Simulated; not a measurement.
Starting structure for the (21-32) surface of WC-type MoN in its 1x1 cell (cut with top plane Mo, bottom plane N), outermost plane spacing 0.26 Å in the ideal cut.

```
CELL_PARAMETERS angstrom
      4.04621     0.00000     0.00000
     -0.02971     6.41162     0.00000
      0.00000     0.00000    26.50000
ATOMIC_POSITIONS crystal
  N  0.50074 0.10029 0.30260
  Mo 0.75110 0.40044 0.31247
  N  0.25184 0.50074 0.33221
  Mo 0.50221 0.80088 0.34208
  N  0.00295 0.90118 0.36182
  Mo 0.25331 0.20133 0.37169
  N  0.75405 0.30162 0.39143
  Mo 0.00442 0.60177 0.40130
  N  0.50515 0.70206 0.42104
  Mo 0.75552 0.00221 0.43091
  N  0.25626 0.10250 0.45065
  Mo 0.50663 0.40265 0.46052
  N  0.00736 0.50295 0.48026
  Mo 0.25773 0.80309 0.49013
  N  0.75847 0.90339 0.50987
  Mo 0.00884 0.20353 0.51974
  N  0.50957 0.30383 0.53948
  Mo 0.75994 0.60398 0.54935
  N  0.26068 0.70427 0.56909
  Mo 0.51105 0.00442 0.57896
  N  0.01178 0.10471 0.59870
  Mo 0.26215 0.40486 0.60857
  N  0.76289 0.50515 0.62831
  Mo 0.01325 0.80530 0.63818
  N  0.51399 0.90560 0.65792
  Mo 0.76436 0.20574 0.66779
  N  0.26510 0.30604 0.68753
  Mo 0.51546 0.60619 0.69740
```

These are PBE (plane waves to 420 eV, PAW) values and carry that method's errors.

Slab: 28 atoms, Mo14N14, 10.5 Å thick at the start (thin: gaps and levels are the slab's own); k 9x6x1, smearing 0.1 eV, dipole-corrected; all atoms relaxed; no symmetry held; no spin, no spin-orbit, no U.

Problem. Which atoms move most when this structure relaxes, how far, and what energy is gained?

Solution. the energy falls by 1.33 eV. Moves over a fifth of the largest (Å, atoms counted from 1):

```json
[
 {"atom": "N1", "Δx": "0.04", "Δy": "-0.02", "Δz": "0.20"},
 {"atom": "Mo28", "Δx": "-0.05", "Δy": "0.03", "Δz": "-0.20"},
 {"atom": "Mo2", "Δx": "-0.10", "Δy": "-0.09", "Δz": "0.14"},
 {"atom": "N27", "Δx": "0.12", "Δy": "0.09", "Δz": "-0.12"},
 {"atom": "Mo4", "Δx": "0.00", "Δy": "0.15", "Δz": "0.00"},
 {"atom": "N3", "Δx": "-0.13", "Δy": "-0.05", "Δz": "0.00"},
 {"atom": "N5", "Δx": "-0.08", "Δy": "-0.04", "Δz": "0.08"},
 {"atom": "N25", "Δx": "0.10", "Δy": "0.05", "Δz": "-0.02"},
 {"atom": "Mo6", "Δx": "-0.06", "Δy": "-0.01", "Δz": "0.03"},
 {"atom": "Mo26", "Δx": "-0.01", "Δy": "0.03", "Δz": "-0.07"},
 {"atom": "N9", "Δx": "-0.04", "Δy": "-0.03", "Δz": "0.02"},
 {"atom": "Mo10", "Δx": "-0.01", "Δy": "-0.05", "Δz": "0.01"},
 {"atom": "Mo22", "Δx": "0.04", "Δy": "-0.01", "Δz": "-0.01"},
 {"atom": "N23", "Δx": "0.04", "Δy": "0.02", "Δz": "0.01"}
]
```

Path of the relaxation:

```json
[
 {"step": "1", "E − E_final (eV)": "1.328", "largest force component (eV/Å)": "2.810"},
 {"step": "2", "E − E_final (eV)": "0.298", "largest force component (eV/Å)": "1.081"},
 {"step": "3", "E − E_final (eV)": "0.063", "largest force component (eV/Å)": "0.402"},
 {"step": "4", "E − E_final (eV)": "0.020", "largest force component (eV/Å)": "0.243"},
 {"step": "6", "E − E_final (eV)": "0.002", "largest force component (eV/Å)": "0.111"},
 {"step": "8", "E − E_final (eV)": "0.000", "largest force component (eV/Å)": "0.010"}
]
```
